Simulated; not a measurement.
Functionals compared on the (100) surface of bcc K in its 1x1 cell, outermost plane spacing 2.64 Å in the ideal cut, in the program (plane waves, PAW). The structure was relaxed with PBE; the other rows are single points on it, each with its references at the same level. Cutoff 420 eV.

Model: 5-atom slab, 10.6 Å thick at the start, 7x7x1 mesh, Fermi-Dirac 0.1 eV, dipole correction, all atoms relaxed; start symmetry kept, larger cells not searched; no spin, no spin-orbit, no U. These notes are the PBE run's.

| functional | surface energy (J/m²) | work function of the top face (eV) | rough cost of the single point |
|---|---|---|---|
| PBE | 0.11 | 2.22 | – |
| LDA | 0.14 | 2.34 | roughly 22 core-seconds |
| PBEsol | 0.13 | 2.22 | roughly 26 core-seconds |

The program is a first-principles code.
